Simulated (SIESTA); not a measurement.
A user runs SIESTA on CuSiO₃ (Pmma, 10 atoms in the cell) and asks whether the run is sound. The aim is a self-consistent single point with DFT, GGA PBEsol, numerical atomic orbitals DZP, PseudoDojo PBEsol standard norm-conserving potentials (rewritten from UPF to PSML).

Cell that was meant: a = 8.9581 Å, b = 2.8603 Å, c = 4.9182 Å, α = 90.00°, β = 90.00°, γ = 90.00°.

Part of the input:

```
    0   0   3  0.0
%endblock kgrid.MonkhorstPack
OccupationFunction           FD
ElectronicTemperature        1.0 eV
Spin                         polarized
%block DM.InitSpin
  1 +0.00
```

Log, with long lists cut:

```
reinit: Reading from file input.fdf

reinit: System Name: CuSiO3
reinit: System Label: siesta

NOTE on units for spin output:
   [... lines left out ...]
        0.000000    0.000000    4.918240

outcell: Cell vector modules (Ang)   :    8.958140    2.860250    4.918240
outcell: Cell angles (23,13,12) (deg):     90.0000     90.0000     90.0000
outcell: Cell volume (Ang**3)        :    126.0177
new_DM -- step:     1
Initializing Density Matrix...

Attempting to read DM from file... Failed...
DM filled with atomic data (user-defined):

InitMesh: MESH = 96 x 30 x 54 = 155520
InitMesh: Mesh cutoff (required, used) =   300.000   304.044 Ry

stepf: Fermi-Dirac step function
        iscf     Eharris(eV)        E_KS(eV)     FreeEng(eV)     dDmax    Ef(eV) dHmax(eV)
   scf:    1   -11761.392842   -12746.456356   -12767.707320  1.483715  1.905647107.367093
     spin moment: {S} , |S| = {        0.0        0.0    1.01709 }     1.01709
   scf:    2   -13334.002347   -13222.998352   -13230.357814  1.481332 -3.288826  6.333731
     spin moment: {S} , |S| = {        0.0        0.0    0.19985 }     0.19985
   scf:    3   -13228.652602   -13226.098853   -13233.301739  0.033006 -3.527310  3.468585
   [... lines left out ...]
     spin moment: {S} , |S| = {        0.0        0.0   -0.00036 }    -0.00036
   scf:   18   -13228.151792   -13228.151767   -13235.433874  0.000013 -3.606782  0.000245
     spin moment: {S} , |S| = {        0.0        0.0   -0.00026 }    -0.00026
   scf:   19   -13228.151817   -13228.151792   -13235.433874  0.000039 -3.606792  0.000100
     spin moment: {S} , |S| = {        0.0        0.0   -0.00007 }    -0.00007
   scf:   20   -13228.151788   -13228.151790   -13235.433874  0.000003 -3.606796  0.000079
     spin moment: {S} , |S| = {        0.0        0.0   -0.00007 }    -0.00007
SCF Convergence by DM+H criterion
max |DM_out - DM_in|         :     0.0000034511
max |H_out - H_in|      (eV) :     0.0000790386
SCF cycle converged after 20 iterations

Using DM_out to compute the final energy and forces

siesta: E_KS(eV) =           -13228.1518

siesta: E_KS - E_eggbox =    -13228.1518

siesta: Atomic forces (eV/Ang):
     1    0.000001   -0.000000    0.050355
     2   -0.000001   -0.000000   -0.050355
     3    0.000000    0.000000   -0.000000
     4    0.000000    0.000000   -0.000000
     5    0.055610   -0.000000    0.121597
     6   -0.055610   -0.000000   -0.121597
     7   -0.055612   -0.000000    0.121598
     8    0.055612   -0.000000   -0.121598
     9    0.000001   -0.000000   -0.668825
    10   -0.000001    0.000000    0.668825
   [... lines left out ...]
siesta: FreeEng =    -13235.433874
siesta: Cell volume =        126.017702 Ang**3
siesta:          31.97029392         42.89702159  kBar
   [... lines left out ...]
     4     0.579027   18.420973   -0.000012  Cu
     5    -0.356388    6.356388   -0.000022  O
     6    -0.356388    6.356388   -0.000022  O
     7    -0.356388    6.356388   -0.000022  O
     8    -0.356388    6.356388   -0.000022  O
     9    -0.151381    6.151381   -0.000005  O
    10    -0.151381    6.151381   -0.000005  O
 Total    -0.000000               -0.000066
```

**Question.** Can these results be used? Check the input.

**Answer.** The run is not sound. The fault is a smearing width that is far too large. A width of many tenths of an electronvolt moves electrons far across the Fermi level or the gap, and the free energy and its derivatives carry a large smearing term. To fix it, use a width small against the gap or band features. The run converged in 20 iterations without an error; against the same input at 0.1 eV the free energy goes down by 410 meV/atom, the pressure goes from -2.03 to 3.20 GPa, the largest force goes from 0.658 to 0.669 eV/Å and the size of the net moment goes from 0.18 to 0.00 μB/atom.

A much better input differs in these lines (not the only fix; some lines may just follow from the change or write a value another way):
```diff
-ElectronicTemperature        1.0 eV
+ElectronicTemperature        0.1 eV
```

With that input, the run converged in 26 iterations: free energy E − TS -13231.3335 eV; top of the valence band (on the code's own zero) -4.80 eV; gap on the k-point mesh 0.17 eV; pressure -2.03 GPa; largest force (vector length) 0.658 eV/Å (DFT, GGA PBEsol, numerical atomic orbitals DZP, PseudoDojo PBEsol standard norm-conserving potentials (rewritten from UPF to PSML)).

On the input at 0.1 eV: this width is still not small against the gap of 0.17 eV, so some smearing remains in the moment and the free energy, and a smaller width should be tested. The starting cell comes from a database of computed structures (which also holds hypothetical and non-ambient phases and stackings), without a prior relaxation at this level. The magnetic order is ferromagnetic, as in the typed start; antiferromagnetic orders, which may lie lower, were not tried. Values carry the incompleteness of an atom-centred basis.
